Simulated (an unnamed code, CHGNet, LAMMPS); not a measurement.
**Lattice parameter a of L1₀ (CuAu-type) CoPt: levels of theory against measurement**

Reference value: 2.694 Å (measured, temperature not stated, not corrected to a static lattice, P4/mmm two-atom cell, a_fct/√2; as tabulated in Karoui et al. (2013), arXiv:1204.5845).

```tsv
level (code)	value (Å)	difference (%)
Lennard-Jones jacobson2022 (LAMMPS)	2.734	+1.48
CHGNet-r²SCAN	2.716	+0.82
LDA (unnamed code)	2.638	-2.08
BLYP (unnamed code)	2.743	+1.82
PBE (unnamed code)	2.694	0.00
PBE-D3(BJ) (unnamed code)	2.668	-0.97
PBEsol-D3(BJ) (unnamed code)	2.636	-2.15
r²SCAN-D4 (unnamed code)	2.669	-0.93
```

Leaving aside Lennard-Jones jacobson2022 (doubt noted below): The reference's temperature isn't stated, so close values are not ranked against it. Off by more than 1.25 %, or 1.75 % on the side where a correction would as a rule narrow the miss (bounds picked here): PBEsol-D3(BJ) (-2.15 %), LDA (-2.08 %), BLYP (+1.82 %).

The measured value isn't corrected to a static lattice, so vibrations enter the comparison. Spin-polarised runs: LDA (parallel moments), BLYP (parallel moments), PBE (parallel moments), PBE-D3(BJ) (parallel moments), PBEsol-D3(BJ) (parallel moments), r²SCAN-D4 (parallel moments). Density-functional levels without +SOC have no spin–orbit coupling. Lennard-Jones jacobson2022: the pair parameters belong to the elements and are mixed by rule. Cutoffs differ between the levels. The unnamed code's density-functional and Hartree–Fock values are scalar-relativistic unless marked +SOC, with PAW data made under PBE.

Empirical potentials (Lennard-Jones jacobson2022) are fitted to chosen data: where that held the value shown, agreement is built in, and what lay outside the fit can be far off. Machine-learned potentials (CHGNet-r²SCAN) are trained on DFT data: a solid inside that data is no test of them.

Differences are worked out from the printed values.

The unnamed code is an electronic-structure program.
